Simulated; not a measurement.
## Worked energetics: Si(100) with buckled dimers

Si(100) with buckled dimers, 5 layers, surface cell 7.7 x 15.3 Å, 2x1x1 k points. These are PBE-D3(BJ) (plane waves to 420 eV, PAW) values and carry that method's errors. The slab states were run without spin polarisation. Static barriers from climbing-image NEB or a saddle search; ends from one prepared geometry each; cell and mesh not converged. The saddle order is not shown.

Elementary step: SiH2Cl2 dissociates at its Si-Cl bond, Cl on Si and Si on Si (intradimer).

The adsorption energy of SiH2Cl2 at the start, against the free SiH2Cl2 and the surface before it arrives, is -0.50 eV.

Total energies of the cell in eV (only differences have meaning):

```csv
state,energy (eV)
start,-28514.920
top of the barrier,-28514.639
end,-28516.608
```

Task: Work out the barrier, the reaction energy, the back barrier, whether reaction or desorption wins, the rate at 673 K and the temperature at which it reaches one per second, for an assumed prefactor of 1e13 per second.

Result: Barrier = -28514.639 - (-28514.920) = 0.28 eV. Reaction energy = -28516.608 - (-28514.920) = -1.69 eV. Back barrier = -28514.639 - (-28516.608) = 1.97 eV.
Against the free SiH2Cl2 and the slab the top lies at adsorption energy + barrier = -0.50 + 0.28 = -0.22 eV, below the separated reactants, so on energy alone an adsorbed molecule reacts more readily than it leaves.
With equal prefactors, reaction over desorption at 673 K = exp((0.50 - 0.28) / 0.0580) = about 10^1.6; desorption usually has the larger prefactor, which lowers this ratio.
With an assumed prefactor of 1e13 per second, the rate at 673 K (kT = 0.0580 eV) is 1e13 x exp(-0.28 / 0.0580) = about 10^10.9 per second, and it reaches one per second at T = 0.28 / (8.617e-5 x ln 1e13) = about 110 K.
